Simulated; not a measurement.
Step 3 of the relaxation of C on the N site + 1 H in wurtzite GaN, charge 0: positions (Å) and forces (eV/Å). Method: PBE, PAW (plane waves to 420 eV). 2×2×2 shifted k-points, no spin polarisation. The relaxation began from host sites, with small random moves. Other starts of this defect can end lower.

```
97
Lattice="9.6554 0.0000 0.0000 0.0000 11.1491 0.0000 0.0000 0.0000 10.4862" Properties=species:S:1:pos:R:3:forces:R:3 pbc="T T T"
Ga     0.0047     1.8442     5.2010   -0.0404   -0.0061   -0.0042
Ga     0.0009     4.1910     2.7777    0.0214   -0.0351    0.0169
Ga     1.6546     0.8681     2.6196   -0.2285    0.0193   -0.0915
Ga     1.6441     4.6629     5.2817   -0.0151    0.0085    0.0122
C      0.0042     1.5967     1.8818    0.0137   -0.6631   -0.2133
N      0.0015     3.7633     4.6416    0.0138    0.0257   -0.0325
N      1.6298     0.9192     4.6050    0.0482   -0.0114    0.0243
N      1.6476     4.7040     1.9740   -0.0311   -0.0103   -0.0233
Ga     0.0041     1.8164    10.4250   -0.0182   -0.0404    0.1805
Ga     0.0025     3.7071     7.8557    0.0038    0.0138   -0.0141
Ga     1.6178     0.9192     7.8299   -0.0241    0.0075   -0.0094
Ga     1.6044     4.6395    10.4701   -0.0261   -0.0198    0.0171
N      0.0003     1.8594     7.1844    0.0340   -0.0148   -0.0023
N      0.0033     3.7070     9.8262   -0.0052    0.0570   -0.0202
N      1.6304     0.9057     9.7810    0.0887   -0.0255   -0.0418
N      1.6180     4.6485     7.2346    0.0338   -0.0029    0.0392
Ga     0.0027     7.4400     5.2468    0.0044    0.0047   -0.0253
Ga     0.0043     9.2979     2.6076    0.0149    0.0386    0.0371
Ga     1.6520     6.5738     2.6212    0.0045    0.0229    0.0416
Ga     1.6153    10.2105     5.2363   -0.0221   -0.0005   -0.0156
N      0.0048     7.4310     1.9781   -0.0088   -0.0258   -0.0445
N      0.0023     9.2881     4.5857    0.0159    0.0190   -0.0177
N      1.6149     6.5100     4.5980    0.0223    0.0162   -0.0192
N      1.6437    10.1584     1.9618    0.0594   -0.0395   -0.0081
Ga     0.0037     7.4390    10.4839   -0.0057   -0.0110    0.0145
Ga     0.0037     9.2917     7.8619   -0.0308   -0.0095   -0.0257
Ga     1.6120     6.5099     7.8730   -0.0120   -0.0305   -0.0361
Ga     1.6202    10.2146    10.4739   -0.0255    0.0356    0.0196
N      0.0024     7.4288     7.2166    0.0074    0.0063    0.0420
N      0.0023     9.2897     9.8339    0.0034   -0.0170    0.0196
N      1.6105     6.5023     9.8432    0.0182    0.0232    0.0131
N      1.6113    10.2046     7.2025    0.0417   -0.0088    0.0226
Ga     3.2254     1.8533     5.2453    0.0059   -0.0007   -0.0186
Ga     3.2260     3.6976     2.6261   -0.0451   -0.0349    0.0292
Ga     4.8310     0.9305     2.6140    0.0236    0.0212    0.0157
Ga     4.8300     4.6413     5.2485    0.0104   -0.0179   -0.0015
N      3.2344     1.8508     1.9697    0.0457    0.0309   -0.0103
N      3.2185     3.7172     4.6006    0.0188   -0.0284   -0.0355
N      4.8303     0.9284     4.5914   -0.0229   -0.0082   -0.0320
N      4.8326     4.6297     1.9823   -0.0118   -0.0020   -0.0434
Ga     3.2131     1.8416    10.4786   -0.0494   -0.0029    0.0168
Ga     3.2268     3.7080     7.8761   -0.0236    0.0208   -0.0408
Ga     4.8286     0.9256     7.8650    0.0338    0.0310   -0.0309
Ga     4.8320     4.6337    10.4926    0.0053   -0.0203   -0.0100
N      3.2272     1.8613     7.2115    0.0199    0.0033    0.0112
N      3.2178     3.7114     9.8487    0.0258   -0.0079    0.0322
N      4.8310     0.9266     9.8340    0.0121   -0.0069    0.0282
N      4.8317     4.6400     7.2207   -0.0172   -0.0013    0.0369
Ga     3.2301     7.4369     5.2495   -0.0221   -0.0111   -0.0188
Ga     3.2448     9.2805     2.6162   -0.0293    0.0014    0.0104
Ga     4.8313     6.4804     2.6250   -0.0005    0.0156    0.0397
Ga     4.8306    10.2228     5.2401   -0.0019   -0.0017   -0.0200
N      3.2531     7.4317     1.9655    0.0424    0.0145   -0.0361
N      3.2275     9.2842     4.5920    0.0207    0.0126   -0.0033
N      4.8312     6.4965     4.6012   -0.0057    0.0021   -0.0340
N      4.8303    10.2249     1.9668    0.0174   -0.0066   -0.0331
Ga     3.2285     7.4283    10.4755   -0.0086    0.0071    0.0118
Ga     3.2240     9.2888     7.8588   -0.0132    0.0036   -0.0304
Ga     4.8304     6.4965     7.8669    0.0057   -0.0115   -0.0399
Ga     4.8295    10.2181    10.4760    0.0088    0.0034    0.0151
N      3.2225     7.4255     7.2175    0.0229    0.0343    0.0441
N      3.2264     9.2801     9.8273    0.0299   -0.0175    0.0159
N      4.8309     6.4884     9.8368    0.0057    0.0106    0.0310
N      4.8319    10.2195     7.2103   -0.0320   -0.0115    0.0388
Ga     6.4336     1.8522     5.2426    0.0211    0.0126    0.0088
Ga     6.4387     3.6979     2.6265    0.0336   -0.0206    0.0496
Ga     8.0132     0.8671     2.6236    0.1918    0.0370   -0.0947
Ga     8.0165     4.6635     5.2825   -0.0030   -0.0026    0.0129
N      6.4330     1.8515     1.9746   -0.0813   -0.0008   -0.0460
N      6.4417     3.7163     4.6018   -0.0095   -0.0039   -0.0563
N      8.0309     0.9198     4.6062   -0.0101   -0.0130    0.0303
N      8.0135     4.7092     1.9726    0.0263   -0.0353   -0.0055
Ga     6.4515     1.8415    10.4830    0.0209    0.0017   -0.0064
Ga     6.4359     3.7074     7.8750    0.0096   -0.0061   -0.0425
Ga     8.0407     0.9192     7.8295   -0.0010   -0.0004   -0.0337
Ga     8.0575     4.6419    10.4706    0.0215   -0.0383   -0.0074
N      6.4311     1.8612     7.2080   -0.0227   -0.0063    0.0465
N      6.4454     3.7096     9.8465   -0.0268    0.0116    0.0723
N      8.0302     0.9066     9.7794   -0.0574   -0.0242   -0.0046
N      8.0427     4.6474     7.2351   -0.0204    0.0325    0.0378
Ga     6.4309     7.4381     5.2509    0.0180   -0.0027   -0.0193
Ga     6.4180     9.2815     2.6163    0.0091    0.0080    0.0195
Ga     8.0116     6.5778     2.6226   -0.0205    0.0156    0.0324
Ga     8.0461    10.2107     5.2354    0.0123    0.0107    0.0004
N      6.4083     7.4329     1.9664   -0.0229    0.0212   -0.0421
N      6.4333     9.2859     4.5928   -0.0185   -0.0098   -0.0231
N      8.0455     6.5109     4.5993   -0.0167    0.0119   -0.0265
N      8.0210    10.1590     1.9655   -0.0790   -0.0460   -0.0427
Ga     6.4328     7.4308    10.4759    0.0106   -0.0003    0.0107
Ga     6.4372     9.2906     7.8610    0.0374   -0.0039   -0.0384
Ga     8.0488     6.5102     7.8736    0.0028   -0.0308   -0.0411
Ga     8.0421    10.2184    10.4772    0.0177    0.0044   -0.0003
N      6.4378     7.4275     7.2191   -0.0179    0.0172    0.0408
N      6.4350     9.2828     9.8292   -0.0236   -0.0205    0.0220
N      8.0511     6.5043     9.8435   -0.0207    0.0173    0.0139
N      8.0492    10.2046     7.2007   -0.0177   -0.0138    0.0529
H      0.0054     2.5872     2.2696    0.0062    0.7279    0.2873
```

The cell's energy here lies 0.38 eV above the relaxed end, reached after 22 steps.
